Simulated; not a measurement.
A thermal frame of LiF (rock salt), cell Li32F32, started from the crystal [in the run: it stayed crystalline; mean temperature 597 K (target 560 K); density 2.55 g/cm³, volume +3 % from the start crystal's; mean pressure 0.7 GPa against a target of 0], from MD with r2SCAN at 560 K. Method: r2SCAN (plane waves, PAW).

```yaml
plane_wave_cutoff: 500 eV
k-points: Γ only
Fermi-Dirac width: 0.048 eV
spin: not polarised; no spin-orbit coupling
```

A check of the k-sampling: on the last frame of the same run a denser mesh moved the r2SCAN forces by 0.003 eV/Å rms, the static pressure by -0.14 GPa and the free energy by -2 meV/atom.

```xyz
64
Lattice="8.1495 0.0000 0.0000 0.0000 8.1495 0.0000 0.0000 0.0000 8.1495" Properties=species:S:1:pos:R:3:forces:R:3 pbc="T T T"
Li   -0.5684    0.0095   -0.2784   0.232  -1.430   0.125
Li   -0.6285    1.8691    1.6626   0.256  -0.018   0.379
Li    1.4516   -0.1514    1.9142   0.215   0.018  -0.341
Li    1.7513    1.8049   -0.2049  -0.327  -0.011  -0.127
F     1.7663   -0.3614   -0.3720  -0.443   0.840   0.283
F     1.6000    1.9425    1.7816  -0.505  -0.536  -0.300
F    -0.4233   -0.2116    1.8457   0.059   0.204  -0.631
F    -0.3591    1.7029   -0.4501   0.327   0.967   0.382
Li   -0.5636   -0.2424    3.6556  -0.177   0.080   0.499
Li   -0.4398    1.6034    5.7795  -0.328   0.491  -0.023
Li    1.6311   -0.1922    5.7360   0.037  -0.515   0.243
Li    1.2989    1.6403    3.8418   0.445   0.837  -0.319
F     1.4886   -0.1940    3.7607  -0.324   0.303   0.236
F     1.7293    1.8461    5.7894  -1.250  -0.527   0.148
F    -0.6374   -0.3460    5.6430   0.585   0.845   0.266
F    -0.6454    1.8122    3.7659   0.678  -0.416   0.229
Li   -0.3419    3.7760   -0.3216  -0.273   0.597  -0.053
Li   -0.6210    6.0966    1.6931   0.247  -0.667  -0.421
Li    1.3844    3.8707    1.7133   0.425  -0.162   0.510
Li    1.7669    5.8705   -0.0540  -0.671   0.326  -0.749
F     1.6687    3.9403   -0.1487  -0.167  -0.424  -0.721
F     1.5952    5.7256    1.7420  -0.315   0.820   0.356
F    -0.4388    3.9423    1.8495  -0.643  -0.436  -0.443
F    -0.4506    5.8907   -0.2205  -0.283   0.203   0.061
Li   -0.4496    3.8040    3.9329  -0.502  -0.227  -0.221
Li   -0.3457    5.8852    5.5391  -0.483   0.057   1.516
Li    1.6799    4.0554    6.0301  -0.499  -0.170  -0.451
Li    1.3292    5.5894    3.7745   0.810   0.783  -0.097
F     1.3555    3.8369    3.8943   0.677  -0.596  -0.074
F     1.4191    5.9833    5.7756   0.824  -0.418   0.118
F    -0.4630    3.9136    5.8769   0.270  -0.319   0.108
F    -0.5221    5.8664    3.8455   0.074   0.137  -1.522
Li    3.6195   -0.0816   -0.2965  -0.042  -0.238  -0.323
Li    3.6454    1.8600    1.7144  -0.142   0.186   0.386
Li    5.1751   -0.4226    1.8198   0.922   0.928  -0.110
Li    5.5700    2.0005   -0.3971   0.163  -0.543   0.111
F     5.7549   -0.1448   -0.3532  -0.895  -0.404  -0.012
F     5.7027    1.8183    1.5632  -0.443   0.080   0.216
F     3.3671   -0.1030    1.7845   0.576  -0.448  -0.453
F     3.6553    1.9699   -0.2580  -0.231  -0.633  -0.063
Li    3.5495   -0.2414    3.7580  -0.201   0.085   0.284
Li    3.4642    1.9658    5.6797   0.863  -0.389   0.086
Li    5.7036   -0.3132    5.8743  -0.387   0.294  -0.452
Li    5.5778    1.7986    3.8627   0.119  -0.016  -0.039
F     5.4799   -0.2159    3.6710   0.346  -0.226   0.106
F     5.6058    1.8756    5.8648   0.014  -0.247  -0.161
F     3.5709   -0.2598    5.7077   0.397   0.243   0.483
F     3.6521    1.7556    3.6736  -0.104   0.244   0.503
Li    3.6255    3.8387   -0.1013   0.048   0.342  -0.081
Li    3.3872    6.0887    1.7521   0.316  -0.704   0.441
Li    5.6172    3.8459    1.7508   0.142   0.015   0.101
Li    5.6628    5.9732   -0.5707   0.431  -0.230   0.558
F     5.7988    3.8164   -0.2989  -0.484   0.449   0.167
F     5.5385    6.0045    1.7900   0.134  -0.583   0.025
F     3.6311    3.7948    1.8356   0.319   0.216  -0.160
F     3.7295    5.9287   -0.2230  -0.030  -0.075  -0.217
Li    3.6087    3.6482    3.8540  -0.123   0.499  -0.398
Li    3.6021    6.0188    5.6587  -0.239  -0.302  -0.092
Li    5.7372    3.9130    5.9636   0.070  -0.289  -0.589
Li    5.8167    5.8277    3.6303  -0.577  -0.135   0.578
F     5.6971    3.7383    3.8478  -0.423   0.477  -0.364
F     5.7299    5.7870    5.6305  -0.795   0.498   0.658
F     3.4928    3.8172    5.7827   0.499   0.532   0.149
F     3.2659    5.9785    3.8044   0.787  -0.265  -0.309
```

```
Quantity                                                                                   Result
---------------------------------------------------------------------------  --------------------
free energy on this k-sampling (the code's own zero, not all-electron)                -32582.0 eV
static pressure (no kinetic part)                                                       -0.89 GPa
rms force component                                                                    0.460 eV/Å
largest force                                                                1.59 eV/Å on atom 26
Kohn-Sham gap at the supercell's Γ point                                                  8.99 eV
```

Static stress tensor (GPa, compression positive):
```
-0.54   0.03  -0.03
 0.03  -1.07   0.01
-0.03   0.01  -1.05
```
